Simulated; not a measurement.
KTaO₃ (Pm-3m) under hydrostatic pressure: band gap by PBEsol with spin-orbit coupling, rigid bands (plane waves, PAW). The unloaded cell, whose axes the loads refer to:

```cif
data_KO3Ta
_chemical_formula_sum 'K1 Ta1 O3'
_space_group_name_H-M_alt 'P 1'
_space_group_IT_number 1
_cell_length_a 3.98530
_cell_length_b 3.98530
_cell_length_c 3.98530
_cell_angle_alpha 90.000
_cell_angle_beta 90.000
_cell_angle_gamma 90.000
loop_
_space_group_symop_operation_xyz
  'x, y, z'
loop_
_atom_site_label
_atom_site_type_symbol
_atom_site_fract_x
_atom_site_fract_y
_atom_site_fract_z
_atom_site_occupancy
K1 K 0.50000 0.50000 0.50000 1
Ta1 Ta 0.00000 0.00000 0.00000 1
O1 O 0.00000 0.50000 0.00000 1
O2 O 0.50000 0.00000 0.00000 1
O3 O 0.00000 0.00000 0.50000 1
```

```csv
hydrostatic pressure (GPa),volume per atom (Å³),band gap (eV)
-2,12.79,1.98
0,12.66,2.00
2,12.54,2.02
5,12.37,?
10,12.11,2.09
```

### Question
Fit a straight line to band gap against the load over the rows given, and predict the row at 5 GPa.

### Answer
The means are x̄ = 2.500 GPa and ȳ = 2.0225; Σ(x − x̄)(y − ȳ) = 0.7550 and Σ(x − x̄)² = 83.00, so the slope is 9.10 meV per GPa, and the rows given lie within 2.0 meV of the line. At 5 GPa the line gives 2.05 eV; the calculation gives 2.05 eV, 0.23 % from it.

### Question
With all rows, what volume deformation potential dE_g/d ln V follows?

### Answer
A line through E_g against ln V has the slope -2.0 eV, so the gap opens under compression.

 Stresses and pressures are the targets of the relaxation. Gaps are resolved to about 0.01 eV. The structure type is held at every load. Geometry: cell and atoms relaxed with PBEsol.
